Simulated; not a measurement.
## SnS (within 0.1 Å of Fm-3m, No. 225, 4 atoms in the cell; start mp-8781; a measured phase of this formula has another space group)

All values below come from HSE06 (plane waves, PAW).

Run with plane-wave cutoff 500 eV, 4×6×6 k mesh (along the axes of the cell as run), gaussian smearing 0.02 eV, scalar-relativistic PAW data made under PBE.

Cell (relaxed at this level):

```
SnS
1.0
    5.81620     0.00000     0.00000
    0.00000     2.89660     2.89660
    0.00000    -2.89660     2.89660
Sn S
2 2
Direct
  0.24999   0.26200   0.76200
  0.75001   0.76200   0.26200
  0.24997   0.76200   0.26200
  0.75003   0.26200   0.76200
```

| Item | Value |
|---|---|
| band gap | 0.42 eV (on the SCF k mesh) |

Spin–orbit coupling is not included.

Static lattice: no zero-point or thermal effects.

The result took about 23 core-minutes (a rough figure).

A start named mp-… is a Materials Project structure, which need not be a measured phase.
